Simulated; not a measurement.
## Response to strain in GaCuSe2

Take GaCuSe$_{2}$ in the chalcopyrite structure (space group I-42d, No. 122; a = 5.6078 Å, c = 11.0965 Å) as the base. Axes: x, y, z lie along a, b, c of the conventional cell.

Strains are applied to the cell and any free atomic positions relax.

Calculations: r2SCAN (plane waves to 500 eV, PAW, no spin-orbit coupling), earlier PAW set.

Notes on the quantities. energy relative to the base: free energy F; pressure: mean of the normal stresses, compression positive.

```tsv
change	energy relative to the base	pressure	shortest interatomic distance	band gap
base	0 meV/atom	0.00 GPa	2.408 Å	0.57 eV
isotropic strain −1.27 %	___	2.93 GPa	2.374 Å	0.75 eV
tensor shear ε_yz = +2.88 %	+10 meV/atom	0.04 GPa	2.404 Å	___
tensor shear ε_xy = +1.89 %	___	0.02 GPa	2.401 Å	0.57 eV
```

Q: Some entries are withheld; estimate them.

A: 
- isotropic strain −1.27 %, energy relative to the base: +7.2 meV/atom
- tensor shear ε_yz = +2.88 %, band gap: 0.47 eV
- tensor shear ε_xy = +1.89 %, energy relative to the base: +4.3 meV/atom

Whether these cells are dynamically stable was not tested. The final runs are not spin-polarised.

The program is a first-principles code.
